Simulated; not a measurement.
Consider Sn (space group I4_1/amd, No. 141; a = 5.949 Å, c = 3.214 Å; relaxed with 0.1 eV smearing). Axes: x, y, z lie along a, b, c of the conventional cell.

Computed with PBE, no spin-orbit coupling.

Base values:

The pressure is 0.0 GPa and the shortest interatomic distance is 3.081 Å.

Modification: strain tensor (xx, yy, zz, yz, xz, xy) = (+1.92, +1.02, −0.17, −1.00, +0.56, −1.12) %, atoms relaxed at fixed cell.

### Question
What happens to the pressure, energy relative to the base, shortest interatomic distance and largest internal atomic displacement?

### Answer
The pressure (mean of the normal stresses, compression positive) goes from zero to -1.2 GPa; the energy grows by 5.6 meV/atom; the shortest interatomic distance grows by 0.036 Å to 3.117 Å; the largest internal atomic displacement is 0.032 Å.

No phonon test of stability was made.
